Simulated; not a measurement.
MgSe under load (space group I4/mmm), r2SCAN with spin-orbit coupling, rigid bands. Condition of this run: biaxial stress xx = yy = -1 GPa (compression positive) (the target of the relaxation). Band gap 2.27 eV, N_c = 5.61e18 cm⁻³ and N_v = 2.90e19 cm⁻³ at 300 K, conductivity masses along z (a = (0.00, 2.76, 2.72) Å; b = (2.76, 0.00, 2.72) Å; c = (2.76, 2.76, 0.00) Å) of 0.410 mₑ (electrons) and 1.06 mₑ (holes). Take k_BT = 0.02585 eV.

Task: What built-in voltage has an abrupt junction with N_A = 1e16 and N_D = 1e18 cm⁻³, all dopants ionised?

Result: V_bi = E_g/e − (k_BT/e) ln(N_c N_v/(N_A N_D)) = 2.27 − 0.02585 × 9.70 = 2.02 V, for the computed gap.

Task: Find the intrinsic carrier density and the intrinsic Fermi level.

Result: n_i = √(N_c N_v) exp(−E_g/2k_BT) = 1.28e19 × exp(−43.90) = 1.1e0 cm⁻³. The level lies (k_BT/2) ln(N_v/N_c) = 21 meV from mid-gap (positive towards the conduction band). Each 0.1 eV added to the gap lowers n_i by a factor of 6.9.

Task: A film of it is 2 nm thick, with its normal along the direction named. Estimate the confinement energies in an infinite well.

Result: ħ²π²/(2m t²) = 0.376 eV·nm²/(m/mₑ × t²) gives 229 meV for electrons and 88.7 meV for holes, so the gap would widen to about 2.59 eV. Finite barriers and nonparabolic bands lower this, and with several valleys or bands the heaviest mass along the normal sets the lowest level, not this average.

Rigid bands with the computed gap; masses take one relaxation time for all states.
